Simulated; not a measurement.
A computed series for BaO: element substitutions

Consider BaO in the rock salt structure (space group Fm-3m, No. 225; a = 5.490 Å).

Each row replaces one element on all its sites; cell and atoms are relaxed.

Method: PBEsol, PAW, 420 eV (no spin-orbit coupling).

```json
[
 {"case": "base", "band gap": "1.84 eV", "electron mass": "1.2 mₑ along k, 0.38 mₑ across (at X)", "width of the top valence band": "1.63 eV"},
 {"case": "O → S", "band gap": "…", "electron mass": "1.3 mₑ along k, 0.32 mₑ across (at X)", "width of the top valence band": "1.08 eV"},
 {"case": "Ba → Ca", "band gap": "3.54 eV", "electron mass": "1.4 mₑ along k, 0.42 mₑ across (at X)", "width of the top valence band": "1.26 eV"},
 {"case": "Ba → Mg", "band gap": "…", "electron mass": "0.34 mₑ (at Γ)", "width of the top valence band": "1.79 eV"}
]
```

### Question
What belongs in the blanks?

### Answer

- O → S, band gap: 2.04 eV
- Ba → Mg, band gap: 4.62 eV

Effective masses come from finite differences of ±0.01 Å⁻¹. Along k means along the line from Γ to the band edge. Stability against distortions was not tested.
